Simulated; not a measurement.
Consider a 32-atom cell of (Mg,Zn,Cd)O started in the rock salt structure, site fractions Mg 0.375, Zn 0.188, Cd 0.438, short-range order -0.09 in the first shell of the mixed sites (0 is random, a negative value favours unlike neighbours), space group P1 at the end. Its start:

```
CELL_PARAMETERS angstrom
     -4.54624     4.49257     4.55277
      4.54692    -4.53262     4.59329
      4.55795     4.54425    -4.59264
ATOMIC_POSITIONS crystal
  Mg 0.99108 0.24829 0.74899
  Zn 0.97519 0.48722 0.53086
  Mg 0.00882 0.75120 0.25062
  Cd 0.24652 0.99872 0.74475
  Mg 0.00049 0.99015 0.99852
  Cd 0.24729 0.24272 0.49596
  Cd 0.23533 0.49303 0.24598
  Cd 0.50023 0.75550 0.74591
  Zn 0.23542 0.74541 0.99784
  Mg 0.50711 0.98446 0.46796
  Cd 0.49884 0.24816 0.24506
  Mg 0.75312 0.51033 0.77152
  Zn 0.48871 0.52450 0.98539
  Cd 0.75330 0.74858 0.49523
  Mg 0.75642 0.99024 0.23761
  Cd 0.75150 0.25256 0.00029
  O  0.50344 0.74879 0.22293
  O  0.50583 0.98875 0.01319
  O  0.51201 0.30420 0.79112
  O  0.81905 0.52052 0.29889
  O  0.51835 0.49938 0.52024
  O  0.76919 0.75604 0.01616
  O  0.75313 0.01127 0.73373
  O  0.98622 0.20731 0.22304
  O  0.74881 0.24009 0.51440
  O  0.99464 0.50926 0.98974
  O  0.99403 0.74636 0.77469
  O  0.24757 0.97770 0.23955
  O  0.98542 0.99845 0.48239
  O  0.21725 0.23459 0.98221
  O  0.21618 0.49597 0.74679
  O  0.27952 0.79026 0.48844
```

The numbers are results of PBE (plane waves to 420 eV, PAW), not measurements. Scalar-relativistic, without spin–orbit coupling; PBE gaps are too small against experiment. Its k-point mesh 3×3×3, Fermi–Dirac width 0.01 eV.

Predict the alloy's volume, bond lengths and gap.


* **volume per atom**: 11.70 Å³
* **Cd–O bonds**: 2.346 Å on average, from 2.252 to 2.497 (42)
* **Mg–O bonds**: 2.189 Å on average, from 2.053 to 2.436 (35)
* **O–Zn bonds**: 2.133 Å on average, from 1.995 to 2.244 (14)
* **check of the structure type**: not passed: over a tenth of the atoms count other neighbours than the ideal type within 1.2 times their shortest bond (scaled by covalent radii), so no mixing enthalpy is given
* **PBE gap over the mesh and listed points off it**: 0.40 eV
